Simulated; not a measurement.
Consider the following.

```
SiO2
1.0
    2.91790     0.00000     0.00000
    0.00000     2.91790     0.00000
    0.00000     0.00000     9.08971
Si O
2 4
Direct
  0.00000   0.00000   0.00000
  0.50000   0.50000   0.50000
  0.00000   0.50000   0.08957
  0.00000   0.50000   0.58957
  0.50000   0.00000   0.41043
  0.50000   0.00000   0.91043
```

This is a hypothetical SiO2 crystal, stretched by 2.9 % along both in-plane axes, with the c axis and the atoms relaxed. No spin polarisation.

All numbers come from DFT with PBE, PAW potentials and a 420 eV plane-wave cutoff, scalar-relativistic without spin-orbit coupling. Settings: 12×12×4 k-points, 0.05 eV Fermi–Dirac smearing.

### Question
Predict the space group, gap character and electron mass.

### Answer
- Space group = P4_2/nmc (No. 137)
- Gap character = indirect, M–Γ (45 % along) → Γ
- Electron mass (principal values) = 0.41, 0.41, 0.73 mₑ

Masses are band curvatures over ±0.01 Å⁻¹ around the edge. No symmetry-breaking start was tried, so stability is untested.
